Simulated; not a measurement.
This concerns the reaction energy. Reaction: La (P6₃/mmc) + 1/16 O2 (gas) + 11/8 H2 (gas) → 1/8 La8H22O (Cm). A negative value means that the right-hand side lies lower.

La8H22O (Cm), 31 atoms in the cell, a single cell of the relaxed perfect crystal, atoms not moved again; this is a structure built by hand that this text hasn't matched to a measured one, k-point mesh 2×4×4 on the run's own vectors.

La (P6₃/mmc), 4 atoms in the cell, k-point mesh 18×18×6 on the run's own vectors. Conventional cell: a = b = 3.769 Å, c = 12.113 Å, α = β = 90.00°, γ = 120.00°.

An isolated O2 molecule (triplet) in a box of 11 × 11 × 13 Å.

An isolated H2 molecule (singlet) in a box of 11 × 11 × 13 Å.

Computed with an electronic-structure code (plane waves, PAW), its PAW set soft_1, cutoff 420 eV, 500 eV for r2SCAN. The structures are at rest with PBE; other levels are single points on them. HSE06 runs on coarser k-point meshes, mended by the PBE difference between the two meshes. Some cells are metallic or hold partly filled levels, where a hybrid on a coarse mesh is less sure. Neutral cells; Fermi-Dirac smearing of at most 0.10 eV in the solids, energies taken to zero width. The lattices are those relaxed with PBE, so at other levels the solids can be strained, which adds to the spread. A dispersion term (D3(BJ), or D4 for r2SCAN) was computed beside these levels and is taken off wherever the name lacks it. Space groups of crystals are read within 0.01 Å. No zero-point or thermal terms. No structure search was made; lower ones may exist. Spin-orbit coupling is left out.

Estimate the value that r2SCAN returns for this input.

-3.29 eV, for La (P6₃/mmc) + 1/16 O2 (gas) + 11/8 H2 (gas) → 1/8 La8H22O (Cm).

How does the value move with the functional?


| Level | value (eV) | less r2SCAN |
|---|---|---|
| HSE06 | -3.20 | 0.09 |

The levels shown span 0.09 eV, from r2SCAN (-3.29) to HSE06 (-3.20).

The program is a first-principles code.
